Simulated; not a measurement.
Consider SnS in the rock salt structure (space group Fm-3m, No. 225; a model cell).

```
SnS
1.0
    0.00000     2.87189     2.87189
    2.87189     0.00000     2.87189
    2.87189     2.87189     0.00000
Sn S
1 1
Cartesian
  2.87189   2.87189   2.87189
  0.00000   0.00000   0.00000
```

Cartesian axes are those of the cell as printed.

Method: PBEsol/PAW, spin-orbit coupling left out.

Before the change:

The pressure is 0.0 GPa. The shortest interatomic distance is 2.872 Å.

One thing is altered: compressive biaxial strain of 2.03 % in the plane normal to [001], as in epitaxy on a mismatched substrate; the out-of-plane cell vector and the atoms relax.

### Question
How does this affect the energy relative to the base?

### Answer
The energy rises by 11 meV/atom.

### Question
Predict the new pressure.

### Answer
The pressure (mean of the normal stresses, compression positive) goes from zero to 2.5 GPa.

No phonon test of stability was made. The base started in P3_121 and relaxed to Fm-3m at this level. The final runs are not spin-polarised. Gaps under 0.05 eV, about the width of the smearing, are given as zero.
